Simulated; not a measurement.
Formation energies of neutral defects against the elements (graphite for carbon, diatomic gases, S8), in zinc-blende GaAs (eV), each at one geometry relaxed with PBE and evaluated with PBE, r2SCAN. Details: 64-site cell; 2×2×2 shifted k-points; no spin–orbit coupling; not converged in cell size.

```
defect               PBE  r2SCAN
-----------------  -----  ------
B on the Ga site    1.65    2.10
P on the As site   -0.10    0.00
Al on the Ga site  -0.25   -0.33
Sb on the As site   0.59    0.49
In on the Ga site   0.38    0.13
```

PBE less r2SCAN: over the 5 rows with both numbers (drawn at random from the settled rows of this host; unsettled states are left out), mean -0.03 eV, median 0.07 eV, mean size 0.20 eV, from -0.45 to 0.25 eV.
